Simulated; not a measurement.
## A computed series for CuI: response to strain

The reference is CuI in the zinc blende structure (space group F-43m, No. 216).

```xyz
2
Lattice="0.0000 3.0114 3.0114 3.0114 0.0000 3.0114 3.0114 3.0114 0.0000" Properties=species:S:1:pos:R:3 pbc="T T T"
Cu     0.0000     0.0000     0.0000
I      1.5057     1.5057     1.5057
```

Strains are applied to the cell and any free atomic positions relax.

Computed with r2SCAN, spin-orbit coupling left out.

Candidates:
(a) isotropic strain −3.00 %
(b) isotropic strain −2.00 %
(c) isotropic strain −1.50 %
(d) isotropic strain −0.50 %

Notes on the quantities. energy relative to the base: free energy F.

Question: Roughly how far does each lie above the relaxed reference cell in energy, in meV/atom?

Answer: (a) isotropic strain −3.00 % (+34 meV/atom), (b) isotropic strain −2.00 % (+15 meV/atom), (c) isotropic strain −1.50 % (+8.0 meV/atom), (d) isotropic strain −0.50 % (+0.9 meV/atom)

Whether these cells are dynamically stable was not tested. The final runs are not spin-polarised.
